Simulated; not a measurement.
The reference is HfO2 in the fluorite structure (space group Fm-3m, No. 225; a = 5.0438 Å). Axes: x, y, z lie along the cube axes.

The values are results of Kohn–Sham DFT with the PBEsol functional, run with PAW and 420 eV plane waves, scalar-relativistic without spin-orbit coupling, not measurements.

Perturbation: the cell is compressed by 1.00 % along z with no lateral relaxation, atoms relaxed at fixed cell.

Question: Predict the stress tensor and what it implies for the stiffness.

Answer: Stress of the strained cell less that of the base (GPa, compression positive):
```
   1.14    0.00    0.00
   0.00    1.14    0.00
   0.00    0.00    5.89
```

Then −Δσ_ii/ε with ε = -0.0100 gives relaxed-ion elastic constants: C33 ≈ 589 GPa, C13 ≈ 114 GPa and C23 ≈ 114 GPa.

No phonon test of stability was made. This is not the structure that HfO2 has at room temperature and ambient pressure.
